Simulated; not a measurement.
A run: GaAs in a hypothetical β-tin-type structure (I-4m2, metallic here), not its stable zinc-blende phase, with a change (P = 3 GPa); DFT with PBEsol, PAW potentials and a 420 eV plane-wave cutoff, no spin-orbit coupling.

Input:

Input:
```yaml
crystal:
  lattice:
    - [-2.5281172991, 2.528467034, 1.4035712233]
    - [2.5281172991, -2.528467034, 1.4035712233]
    - [2.5281172991, 2.528467034, -1.4035712233]
  atoms:
    - { symbol: Ga, position: [0.6521198461, 0.1521198461, 0.5] }
    - { symbol: As, position: [0.9023601539, 0.9023601539, 0] }
basis: { ecutwfc: 420, ecutrho_ratio: 4, xc_grid: 2, fft_grid_basis: typed }
kpoints: { mp_grid: { grid: [19, 19, 19] } }
hamiltonian:
  xc: pbesol
  dispersion: none
  pseudopotentials: { kind: paw }
scf: { occupations: { method: fermi_dirac, width: 0.05 } }
relax: { f_tol: 0.01, max_steps: 60, cell: { stress_tol: 0.02, p_target: 3.0 } }
output: { forces: true, stress: true }
checkpoint: { write: state.ck, write_every: 1000 }
```

Output (explanatory and most iteration lines left out):

```
Relaxation: its limit of steps is 60 (relax.max_steps)
Pseudopotential: Ga, paw, valence charge 13
Pseudopotential: As, paw, valence charge 15
Crystal: 2 atoms, lattice volume = 35.888 Å³
Basis set: ecut = 420 eV, 721 PW (Γ), exchange–correlation on 54×54×54 points (8 copies of the dense FFT grid, shifted against one another)
Bands: 18, of which v1, the nominal top of the filled ones, is band 14 counted from 1 (13 counted from 0)
Symmetry: 4 space group operations
Space group: Imm2 (ITA 44), of the structure as read, at distance tolerance 3.3e-5 Å
k-points: 1000 of 6859 (time reversal used)
Functional: x = pbesol(κ = 0.804, μ = 0.12345679012345678), c = pbesol(β = 0.046)
SCF iter   1: F=—  HF=-8556.285893 eV  |F-HF|=—  |Δ(HF+E_count)|=         —  Δρ=3.28e-3  dr2=3.36e-3  ethr=1.77e-3  ⟨swp⟩=5.6  Hψ=82694  notcnv=0
SCF iter   2: F=—  HF=-8556.284331 eV  |F-HF|=—  |Δ(HF+E_count)|=   1.56e-3  Δρ=1.91e-3  dr2=1.24e-3  ethr=1.20e-5  ⟨swp⟩=2.4  Hψ=39858  notcnv=0
SCF 1 converged in 6 iterations: F = -8556.284007 eV  dr2 = 5.53e-8
relax step   1: F+E_penalty+E_count = -8556.28400675 eV  Δ(F+E_penalty+E_count) = +0.000e0 eV  max|allowed force component| = 6.381e-5 eV/Å  Δτ_max = 0.0000 Å  P = +1.493 GPa  Ω = 35.888 Å³  (6 SCF iters, dr2 threshold 1.00e-7 eV, accepted)
[... steps on the carried basis left out ...]
relax step   5: F+E_penalty+E_count = -8556.27558124 eV  Δ(F+E_penalty+E_count) = +1.414e-4 eV  max|allowed force component| = 5.560e-5 eV/Å  Δτ_max = 0.0000 Å  P = +2.994 GPa  Ω = 35.283 Å³  stress off target by 1.73e-2 GPa  SCF on the basis re-selected at this cell (its energy is not comparable with the rows above)  (7 SCF iters)
SCF converged after 7 iterations
Free energy (F): -8556.275581 eV
Internal energy: -8556.269615 eV  (E = F + TS)
E sigma→0 (E₀):  -8556.272598 eV
Entropy (-TS):   -0.005966 eV (-2.983 meV/atom)
Fermi energy:    11.979738 eV
--- Forces (eV/Å), atoms counted from 1 ---
  atom   1  Ga     0.00000000     0.00000000     0.00005560
  atom   2  As    -0.00000000     0.00000000    -0.00005560
--- Stress (GPa, compression-positive) ---
        2.983192       0.000000       0.000000
        0.000000       2.982722       0.000000
        0.000000       0.000000       3.016236
  P = ⅓ Tr σ = 2.9941 GPa (29.941 kbar)
--- Relaxed structure (4 steps of the walk, 4 accepted, 1 SCFs on fresh bases) ---
  cell:  # Å, volume = 35.2834 Å³
    - [-2.5151256563247006, 2.515426018740824, 1.3942465629233074]
    - [2.5151256563247006, -2.515426018740824, 1.3942465629233074]
    - [2.5151256563247006, 2.515426018740824, -1.3942465629233074]
  atoms:
    - { symbol: Ga, position: [0.6521348444239196, 0.15213484442391953, 0.5] }
    - { symbol: As, position: [0.9023451555760806, 0.9023451555760806, 0.0] }
```

Each relaxation kept the symmetry of its starting cell; stability was not tested.
